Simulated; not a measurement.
Hg₃S₂F₂ (I2₁3, No. 199, 14 atoms in the cell; start COD 1528807)

Level of theory: PBEsol (plane waves, PAW).

Run with plane-wave cutoff 520 eV, 6×6×6 k mesh, Fermi–Dirac smearing 0.01 eV, scalar-relativistic PAW data made under PBE.

Cell (relaxed at this level):

Hg3F2S2 is modelled in the cubic space group I2₁3 (No. 199), Pearson symbol cI28. Conventional cell: a = b = c = 8.1344 Å, α = β = γ = 90.00°. F on 8a sees 3 Hg at 2.548 Å (trigonal pyramidal). S on 8a has 3 Hg at 2.394 Å (trigonal pyramidal). Hg on 12b sees 2 S at 2.394 Å and 2 F at 2.548 Å. (Neighbours: up to the widest gap in distance over summed covalent radii, below 1.35, at either atom; cation-cation and far metal-metal contacts left out.)
(The calculation used a cell of 14 atoms; values per cell refer to that cell.)

For Hg₃S₂F₂ (I2₁3, No. 199, 14 atoms in the cell; start COD 1528807), the band gap is 1.94 eV and the smallest direct gap on the k points sampled comes out as 2.17 eV.

Note: the relaxation could not lower the start's symmetry, so a distorted cell can lie lower.

Spin–orbit coupling is not included.

The result took roughly 7 core-minutes.

The program is an electronic-structure code.
